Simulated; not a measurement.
We consider 1T (CdI2-type) VI2, described by rVV10 (plane waves, PAW).

Numerical settings: plane-wave cutoff 520 eV, 12×12×6 k mesh (along the axes of the cell as run), Fermi–Dirac smearing 0.01 eV, ferromagnetic order (3 μB per formula unit), scalar-relativistic PAW data made under PBE.

Cell (relaxed at this level):

```cif
data_I2V
_chemical_formula_sum 'V1 I2'
_space_group_name_H-M_alt 'P 1'
_space_group_IT_number 1
_cell_length_a 4.12598
_cell_length_b 4.12598
_cell_length_c 6.57102
_cell_angle_alpha 90.000
_cell_angle_beta 90.000
_cell_angle_gamma 120.000
loop_
_space_group_symop_operation_xyz
  'x, y, z'
loop_
_atom_site_label
_atom_site_type_symbol
_atom_site_fract_x
_atom_site_fract_y
_atom_site_fract_z
_atom_site_occupancy
V1 V 0.00000 0.00000 0.00000 1
I1 I 0.33333 0.66667 0.24235 1
I2 I 0.66667 0.33333 0.75765 1
```

Task: Estimate the bulk modulus, band gap and Γ–Γ gap that the calculation returns.

Result: 
bulk modulus: 22.1 GPa
band gap: 1.07 eV
Γ–Γ gap: 1.99 eV

Note: the magnetic order was assumed, not searched for or taken from measurement; the relaxation could not lower the start's symmetry, so the cell can be a saddle point above a distorted one; the bulk modulus comes from volumes at which shape and atoms were relaxed.

Spin–orbit coupling is not included; with these elements it can move the gap by several tenths of an eV or more.

It cost roughly 25 core-minutes of CPU time.
